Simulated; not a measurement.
Start of a relaxation of Al-slab on MoSe2 (a run towards one local minimum of the spacing) (MoSe2 trigonal-prismatic (1H); the planes next to the gap being Se below and Al above; layers strained to one cell):

```xyz
57
Lattice="8.6841 0.0000 0.0000 -4.3420 7.5207 0.0000 0.0000 0.0000 31.2030" Properties=species:S:1:pos:R:3 pbc="T T T"
Se     1.8609     0.3581     9.0000
Se     1.2406     3.5813     9.0000
Se     0.6203     6.8044     9.0000
Se     4.3421     2.5069     9.0000
Se     3.7218     5.7300     9.0000
Se     7.4435     1.4325     9.0000
Se    -1.8609     4.6556     9.0000
Mo     0.6203     1.7906    10.6700
Mo     0.0000     5.0138    10.6700
Mo     3.7218     0.7163    10.6700
Mo     3.1015     3.9394    10.6700
Mo     2.4812     7.1625    10.6700
Mo     6.2029     2.8650    10.6700
Mo    -3.1015     6.0881    10.6700
Se     1.8609     0.3581    12.3400
Se     1.2406     3.5813    12.3400
Se     0.6203     6.8044    12.3400
Se     4.3421     2.5069    12.3400
Se     3.7218     5.7300    12.3400
Se     7.4435     1.4325    12.3400
Se    -1.8609     4.6556    12.3400
Al     0.0000     0.0000    15.2400
Al    -1.4473     2.5069    15.2400
Al    -2.8947     5.0138    15.2400
Al     2.8947     0.0000    15.2400
Al     1.4473     2.5069    15.2400
Al     0.0000     5.0138    15.2400
Al     5.7894     0.0000    15.2400
Al     4.3421     2.5069    15.2400
Al     2.8947     5.0138    15.2400
Al     4.3421     5.8494    17.5609
Al     7.2367     0.8356    17.5609
Al     5.7894     3.3425    17.5609
Al    -1.4473     5.8494    17.5609
Al     1.4473     0.8356    17.5609
Al     0.0000     3.3425    17.5609
Al     1.4474     5.8494    17.5609
Al     4.3421     0.8356    17.5609
Al     2.8947     3.3425    17.5609
Al     2.8947     6.6850    19.8819
Al     5.7894     1.6713    19.8819
Al     4.3421     4.1781    19.8819
Al    -2.8947     6.6850    19.8819
Al     0.0000     1.6713    19.8819
Al    -1.4473     4.1781    19.8819
Al     0.0000     6.6850    19.8819
Al     2.8947     1.6713    19.8819
Al     1.4474     4.1781    19.8819
Al     0.0000     0.0000    22.2028
Al    -1.4473     2.5069    22.2028
Al    -2.8947     5.0138    22.2028
Al     2.8947     0.0000    22.2028
Al     1.4473     2.5069    22.2028
Al     0.0000     5.0138    22.2028
Al     5.7894     0.0000    22.2028
Al     4.3421     2.5069    22.2028
Al     2.8947     5.0138    22.2028
```

All values below come from PBE+D3(BJ) (plane waves to 420 eV, PAW). No spin–orbit coupling; the runs are not spin-polarised. Its k-point mesh 5×5×1, Fermi–Dirac width 0.05 eV. A dipole correction is on.

Held fixed: the whole cell; x and y of atoms 40, 41, 42, 43, 44, 45, 46, 47, 48, 49, 50, 51, 52, 53, 54, 55, 56, 57 are held; free forces relaxed under 0.02 eV/Å.

### Question
What does it relax into, and how much energy is released?

### Answer
The energy falls by 0.287 eV, and the end has space group P3, which the start had and the run cannot lower; the largest move of an atom within the cell is 0.175 Å (Al56).

```xyz
57
Lattice="8.6841 0.0000 0.0000 -4.3420 7.5207 0.0000 0.0000 0.0000 31.2030" Properties=species:S:1:pos:R:3 pbc="T T T"
Se     1.8637     0.3562     9.1288
Se     1.2366     3.5825     9.1312
Se     0.6212     6.8004     9.1312
Se     4.3420     2.5069     9.1356
Se     3.7186     5.7285     9.1288
Se     7.4438     1.4360     9.1288
Se    -1.8578     4.6584     9.1312
Mo     0.6218     1.7885    10.8021
Mo     0.0000     5.0138    10.8079
Mo     3.7243     0.7090    10.8056
Mo     3.0939     3.9408    10.8056
Mo     2.4822     7.1649    10.8021
Mo     6.2079     2.8708    10.8056
Mo    -3.1040     6.0879    10.8021
Se     1.8636     0.3480    12.4953
Se     1.2396     3.5678    12.4986
Se     0.6325     6.8103    12.4986
Se     4.3420     2.5069    12.4760
Se     3.7117     5.7328    12.4953
Se     7.4509     1.4399    12.4953
Se    -1.8721     4.6633    12.4986
Al     0.0000     0.0000    15.2633
Al    -1.4379     2.5083    15.2505
Al    -2.8982     5.0123    15.2481
Al     2.8912    -0.0089    15.2505
Al     1.4503     2.5046    15.2481
Al     0.0000     5.0138    15.3010
Al     5.7899     0.0037    15.2481
Al     4.3420     2.5069    15.2069
Al     2.8888     5.0212    15.2505
Al     4.3316     5.8460    17.5144
Al     7.2391     0.8464    17.5144
Al     5.7883     3.3410    17.5205
Al    -1.4543     5.8416    17.5264
Al     1.4555     0.8282    17.5144
Al     0.0102     3.3404    17.5264
Al     1.4440     5.8593    17.5264
Al     4.3413     0.8373    17.5205
Al     2.8965     3.3423    17.5205
Al     2.8947     6.6850    19.7574
Al     5.7894     1.6713    19.7545
Al     4.3420     4.1781    19.7545
Al    -2.8947     6.6850    19.7574
Al     0.0000     1.6713    19.7574
Al    -1.4473     4.1781    19.7552
Al     0.0000     6.6850    19.7552
Al     2.8947     1.6713    19.7545
Al     1.4473     4.1781    19.7552
Al     0.0000     0.0000    22.0324
Al    -1.4473     2.5069    22.0318
Al    -2.8947     5.0138    22.0316
Al     2.8947     0.0000    22.0318
Al     1.4473     2.5069    22.0316
Al     0.0000     5.0138    22.0340
Al     5.7894     0.0000    22.0316
Al     4.3420     2.5069    22.0278
Al     2.8947     5.0138    22.0318
```
